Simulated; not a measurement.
How the smallest direct gap on the k points sampled of cubic perovskite BaHfO₃ moves with the method

No measured value is used here.

```json
[
 {"level (code)": "LDA+SOC", "value (eV)": "3.44"},
 {"level (code)": "BLYP", "value (eV)": "3.86"},
 {"level (code)": "dielectric-dependent PBE hybrid", "value (eV)": "___"},
 {"level (code)": "Hartree–Fock", "value (eV)": "13.97"}
]
```

Question: Fill in the missing entries.

Answer: 
- dielectric-dependent PBE hybrid, value (eV): 5.75

At these levels the smallest gap is indirect and lower: BLYP 3.76, dielectric-dependent PBE hybrid 5.60, Hartree–Fock 13.73 eV. Computed values are for a static lattice. Levels without +SOC have no spin–orbit coupling; where heavier elements are present it shifts gaps, mostly down, and can invert bands.  The dielectric-dependent PBE hybrid took an exact-exchange fraction of 0.214 (1/ε∞ as computed). Values are at the measured cell. Cutoffs and k meshes differ between the levels. The program's density-functional and Hartree–Fock values are scalar-relativistic unless marked +SOC, with PAW data made under PBE.
